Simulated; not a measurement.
Start of a relaxation of (MgO)5/(ZnO)7 wurtzite (0001) superlattice on GaN (MgO held in this type, which need not be the stable form):

```yaml
crystal:
  lattice:
    - [3.21814, 0.00000, 0.00000]
    - [-1.60907, 2.78699, 0.00000]
    - [0.00000, 0.00000, 31.92798]
  atoms:
    - { symbol: Mg, position: [0.33333, 0.66667, 0.00000] }
    - { symbol: O, position: [0.33333, 0.66667, 0.06149] }
    - { symbol: Mg, position: [0.66667, 0.33333, 0.08176] }
    - { symbol: O, position: [0.66667, 0.33333, 0.14325] }
    - { symbol: Mg, position: [0.33333, 0.66667, 0.16353] }
    - { symbol: O, position: [0.33333, 0.66667, 0.22502] }
    - { symbol: Mg, position: [0.66667, 0.33333, 0.24529] }
    - { symbol: O, position: [0.66667, 0.33333, 0.30678] }
    - { symbol: Mg, position: [0.33333, 0.66667, 0.32706] }
    - { symbol: O, position: [0.33333, 0.66667, 0.38854] }
    - { symbol: Zn, position: [0.66667, 0.33333, 0.40949] }
    - { symbol: O, position: [0.66667, 0.33333, 0.47300] }
    - { symbol: Zn, position: [0.33333, 0.66667, 0.49394] }
    - { symbol: O, position: [0.33333, 0.66667, 0.55745] }
    - { symbol: Zn, position: [0.66667, 0.33333, 0.57840] }
    - { symbol: O, position: [0.66667, 0.33333, 0.64191] }
    - { symbol: Zn, position: [0.33333, 0.66667, 0.66285] }
    - { symbol: O, position: [0.33333, 0.66667, 0.72636] }
    - { symbol: Zn, position: [0.66667, 0.33333, 0.74731] }
    - { symbol: O, position: [0.66667, 0.33333, 0.81081] }
    - { symbol: Zn, position: [0.33333, 0.66667, 0.83176] }
    - { symbol: O, position: [0.33333, 0.66667, 0.89527] }
    - { symbol: Zn, position: [0.66667, 0.33333, 0.91621] }
    - { symbol: O, position: [0.66667, 0.33333, 0.97972] }
```

All values below come from PBE (plane waves to 420 eV, PAW). Spin–orbit coupling is left out. Its k-point mesh 9×9×1, Fermi–Dirac width 0.01 eV.

Held fixed: cell quantities a, b, angles; free forces relaxed under 0.02 eV/Å.

Task: What does it relax into, and how much energy is released?

Result: The energy falls by 0.051 eV, and the end has space group P3m1, which the start had and the run cannot lower.

```yaml
crystal:
  lattice:
    - [3.21814, 0.00000, 0.00000]
    - [-1.60907, 2.78699, 0.00000]
    - [0.00000, 0.00000, 32.04251]
  atoms:
    - { symbol: Mg, position: [0.33333, 0.66667, 0.99749] }
    - { symbol: O, position: [0.33333, 0.66667, 0.05959] }
    - { symbol: Mg, position: [0.66667, 0.33333, 0.08009] }
    - { symbol: O, position: [0.66667, 0.33333, 0.14214] }
    - { symbol: Mg, position: [0.33333, 0.66667, 0.16265] }
    - { symbol: O, position: [0.33333, 0.66667, 0.22469] }
    - { symbol: Mg, position: [0.66667, 0.33333, 0.24520] }
    - { symbol: O, position: [0.66667, 0.33333, 0.30725] }
    - { symbol: Mg, position: [0.33333, 0.66667, 0.32785] }
    - { symbol: O, position: [0.33333, 0.66667, 0.39002] }
    - { symbol: Zn, position: [0.66667, 0.33333, 0.41205] }
    - { symbol: O, position: [0.66667, 0.33333, 0.47440] }
    - { symbol: Zn, position: [0.33333, 0.66667, 0.49592] }
    - { symbol: O, position: [0.33333, 0.66667, 0.55833] }
    - { symbol: Zn, position: [0.66667, 0.33333, 0.57987] }
    - { symbol: O, position: [0.66667, 0.33333, 0.64227] }
    - { symbol: Zn, position: [0.33333, 0.66667, 0.66381] }
    - { symbol: O, position: [0.33333, 0.66667, 0.72621] }
    - { symbol: Zn, position: [0.66667, 0.33333, 0.74775] }
    - { symbol: O, position: [0.66667, 0.33333, 0.81016] }
    - { symbol: Zn, position: [0.33333, 0.66667, 0.83167] }
    - { symbol: O, position: [0.33333, 0.66667, 0.89409] }
    - { symbol: Zn, position: [0.66667, 0.33333, 0.91572] }
    - { symbol: O, position: [0.66667, 0.33333, 0.97799] }
```
